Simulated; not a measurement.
Ba under a change: Ba → Be

The parent structure is Ba in the bcc (W type) structure (space group Im-3m, No. 229; a = 5.020 Å).

It is then changed as follows: every Ba is replaced by Be, then cell and atoms are relaxed.

Calculations: unnamed code, PBE, PAW, cutoff 420 eV, without spin-orbit coupling, earlier PAW set. Settings: 26×26×26 k-points, 0.05 eV Fermi–Dirac smearing, for the changed cell.

```tsv
quantity	base	changed	shift
volume per atom	63.25 Å³	7.81 Å³	-55.44 Å³
density	3.61 g/cm³	1.92 g/cm³	-1.69 g/cm³
lattice parameter a	502.0 pm	250.0 pm	-252.0 pm
space group	Im-3m (No. 229)	Im-3m (No. 229)	–
shortest interatomic distance	434.7 pm	216.5 pm	-218.2 pm
band gap	zero	zero	–
```

Final structure:

```xyz
1
Lattice="-1.2500 1.2500 1.2500 1.2500 -1.2500 1.2500 1.2500 1.2500 -1.2500" Properties=species:S:1:pos:R:3 pbc="T T T"
Be     0.0000     0.0000     0.0000
```

Stability against distortions was not tested. For Be in this form, whether it has been made was not checked. This is not the structure that Be has at room temperature and ambient pressure.
